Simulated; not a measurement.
We consider cubic perovskite LaAlO₃ (cubic high-temperature phase), described by PBEsol (plane waves, PAW).

Settings: plane-wave cutoff 520 eV, 6×6×6 k mesh, scalar-relativistic PAW data made under PBE.

Computed at the level's own relaxed cell.

Hill averages of the elastic tensor: K = 207.6 GPa, G = 139.6 GPa. Volume 10.731 Å³/atom, mean atomic mass 42.777 u.

Work out the density, the sound velocities of a polycrystal and the elastic Debye temperature at this level.

ρ = 1.66054 × 42.777/10.731 = 6.619 g/cm³. v_l = √[(K + 4G/3)/ρ] = 7.713 km/s and v_t = √(G/ρ) = 4.592 km/s. The mean follows from 3/v_m³ = 1/v_l³ + 2/v_t³: v_m = 5.084 km/s. Θ_D = (ħ/k_B) v_m (6π²/V)^(1/3) = 76.38 K Å s/km × 5.084 × 1.7671 Å⁻¹ = 686 K, counting all atoms of the cell.

Note: the relaxation could not lower the start's symmetry, so the cell can be a saddle point above a distorted one.

The program is an electronic-structure code.
